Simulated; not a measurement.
**Point defects in LiBr**

The reference is a 16-atom supercell of LiBr in the rock salt structure (space group Fm-3m, No. 225; a = 5.511 Å) at its relaxed geometry.

One neutral defect a cell, atoms relaxed at fixed cell.

Level of theory: PBE (plane waves to 420 eV, PAW, without spin-orbit coupling).

```csv
variant,largest displacement of a host atom from its site in the perfect cell,pressure
perfect supercell,–,0.0 GPa
"Li interstitial (started 2.15 Å from the nearest host atom), symmetric start",0.38 Å,2.9 GPa
"Li vacancy, symmetric start",0.04 Å,-0.3 GPa
"Br on a Li site (antisite), symmetric start",0.21 Å,3.1 GPa
K on a Li site,0.18 Å,3.0 GPa
Br vacancy,0.01 Å,-0.5 GPa
```

The magnetic state is the one reached from the starting moments; the real material's order can differ, and small cells can't hold many antiferromagnetic ones. The cell is small, so the values are those of an ordered compound at a high defect concentration; dilute-limit values will differ. The mesh was chosen for an insulator and is coarse for the gapless case. Defects with a symmetric start kept the site's symmetry and may sit on a saddle; the others started slightly shaken. Starting moments died away, wholly or in part, for Li interstitial (started 2.15 Å from the nearest host atom) and K on a Li site; another magnetic solution may exist.

The program is a quantum-chemistry and plane-wave code.
